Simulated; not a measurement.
We look at the formation energy of SiGe (P1) from the elements. Reaction: Si (diamond) + Ge (diamond) → SiGe (P1). A negative value means that the right-hand side lies lower. The value is per atom of the solid.

SiGe (P1), 64 atoms in the cell; this is a structure built by hand that this text hasn't matched to a measured one, k-point mesh 3×3×3 on the run's own vectors.
```yaml
crystal:
  lattice:
    - [11.20268, -0.00059, -0.00033]
    - [-0.00059, 11.20429, 0.00000]
    - [-0.00033, 0.00000, 11.20295]
  atoms:
    - { symbol: Si, position: [0.99674, 0.00300, 0.99826] }
    - { symbol: Ge, position: [0.12390, 0.12170, 0.12660] }
    - { symbol: Ge, position: [0.99484, 0.25100, 0.25024] }
    - { symbol: Ge, position: [0.12563, 0.37771, 0.37638] }
    - { symbol: Si, position: [0.25057, 0.00044, 0.25454] }
    - { symbol: Si, position: [0.37490, 0.12455, 0.37542] }
    - { symbol: Ge, position: [0.24739, 0.25305, 0.99913] }
    - { symbol: Ge, position: [0.37702, 0.37827, 0.12695] }
    - { symbol: Ge, position: [0.99946, 0.00123, 0.49482] }
    - { symbol: Ge, position: [0.12379, 0.13054, 0.62404] }
    - { symbol: Si, position: [0.99745, 0.25326, 0.75154] }
    - { symbol: Si, position: [0.12014, 0.37619, 0.87506] }
    - { symbol: Ge, position: [0.24969, 0.00062, 0.74895] }
    - { symbol: Ge, position: [0.37658, 0.12669, 0.87429] }
    - { symbol: Si, position: [0.25201, 0.24942, 0.49694] }
    - { symbol: Ge, position: [0.37511, 0.37564, 0.62133] }
    - { symbol: Si, position: [0.00231, 0.49671, 0.00325] }
    - { symbol: Si, position: [0.12521, 0.61914, 0.12616] }
    - { symbol: Ge, position: [0.00256, 0.74792, 0.25131] }
    - { symbol: Si, position: [0.12771, 0.87612, 0.37318] }
    - { symbol: Si, position: [0.25031, 0.50258, 0.25061] }
    - { symbol: Si, position: [0.37408, 0.62116, 0.37402] }
    - { symbol: Ge, position: [0.24959, 0.74483, 0.00133] }
    - { symbol: Ge, position: [0.37303, 0.87527, 0.12885] }
    - { symbol: Si, position: [0.99747, 0.49998, 0.50278] }
    - { symbol: Si, position: [0.12313, 0.62259, 0.62263] }
    - { symbol: Ge, position: [0.00099, 0.74706, 0.74756] }
    - { symbol: Ge, position: [0.12227, 0.87568, 0.87675] }
    - { symbol: Ge, position: [0.24787, 0.50135, 0.75138] }
    - { symbol: Si, position: [0.37903, 0.62413, 0.87498] }
    - { symbol: Ge, position: [0.24917, 0.74717, 0.49744] }
    - { symbol: Ge, position: [0.37919, 0.87439, 0.62409] }
    - { symbol: Ge, position: [0.50249, 0.99837, 0.00005] }
    - { symbol: Ge, position: [0.62839, 0.12842, 0.12711] }
    - { symbol: Si, position: [0.49788, 0.24828, 0.25235] }
    - { symbol: Ge, position: [0.62403, 0.37277, 0.37739] }
    - { symbol: Si, position: [0.75148, 0.00353, 0.25280] }
    - { symbol: Si, position: [0.87064, 0.12655, 0.37527] }
    - { symbol: Si, position: [0.75251, 0.25328, 0.99898] }
    - { symbol: Si, position: [0.87530, 0.37560, 0.12111] }
    - { symbol: Si, position: [0.50135, 0.00422, 0.49952] }
    - { symbol: Si, position: [0.62663, 0.12604, 0.62155] }
    - { symbol: Ge, position: [0.50570, 0.25174, 0.74857] }
    - { symbol: Si, position: [0.62653, 0.37466, 0.87859] }
    - { symbol: Ge, position: [0.74802, 0.00225, 0.75125] }
    - { symbol: Si, position: [0.87534, 0.12911, 0.87593] }
    - { symbol: Si, position: [0.75205, 0.24813, 0.50188] }
    - { symbol: Si, position: [0.87621, 0.37168, 0.62336] }
    - { symbol: Si, position: [0.50289, 0.50065, 0.99813] }
    - { symbol: Si, position: [0.62327, 0.62276, 0.12310] }
    - { symbol: Ge, position: [0.50039, 0.74541, 0.25133] }
    - { symbol: Ge, position: [0.62732, 0.87686, 0.37630] }
    - { symbol: Ge, position: [0.75188, 0.50076, 0.24782] }
    - { symbol: Si, position: [0.87559, 0.62411, 0.37835] }
    - { symbol: Ge, position: [0.74609, 0.74994, 0.99997] }
    - { symbol: Ge, position: [0.87396, 0.87899, 0.12587] }
    - { symbol: Si, position: [0.49744, 0.50166, 0.49714] }
    - { symbol: Ge, position: [0.62278, 0.62566, 0.62297] }
    - { symbol: Si, position: [0.50054, 0.74939, 0.75244] }
    - { symbol: Si, position: [0.62310, 0.87306, 0.87279] }
    - { symbol: Ge, position: [0.75008, 0.49471, 0.74907] }
    - { symbol: Ge, position: [0.87730, 0.62096, 0.87786] }
    - { symbol: Si, position: [0.75072, 0.74774, 0.49798] }
    - { symbol: Ge, position: [0.87297, 0.87329, 0.62236] }
```

Si (diamond, Fd-3m), 2 atoms in the cell, k-point mesh 10×10×10 on the run's own vectors. Conventional cell: a = b = c = 5.4700 Å, α = β = γ = 90.00°.

Ge (diamond, Fd-3m), 2 atoms in the cell, k-point mesh 10×10×10 on the run's own vectors. Conventional cell: a = 5.760 Å, b = 5.760 Å, c = 5.760 Å, α = 90.00°, β = 90.00°, γ = 90.00°.

Computed with an electronic-structure code (plane waves, PAW), the program's default PAW set, cutoff 500 eV. The structures are at rest with PBE; other levels are single points on them. Neutral cells; Fermi-Dirac smearing of at most 0.05 eV in the solids, energies taken to zero width. The lattices are those relaxed with PBE, so at other levels the solids can be strained. Larger cells are relaxed from a start prepared with the learned potential CHGNet, on a coarser mesh till forces fall under 0.03 eV/Å, which some starts already meet. A dispersion term (D3(BJ), or D4 for r2SCAN) was computed beside these levels and is taken off wherever the name lacks it. The PAW files were made for PBE and serve at the other functionals too. Space groups of crystals are read within 0.01 Å. Nuclei at rest; no vibrational terms. The structures are the rest points that the relaxations reached, not proven lowest.

**Question.** What value does r2SCAN give?

**Answer.** 0.01 eV/atom, for Si (diamond) + Ge (diamond) → SiGe (P1).

The program is a quantum-chemistry and plane-wave code.
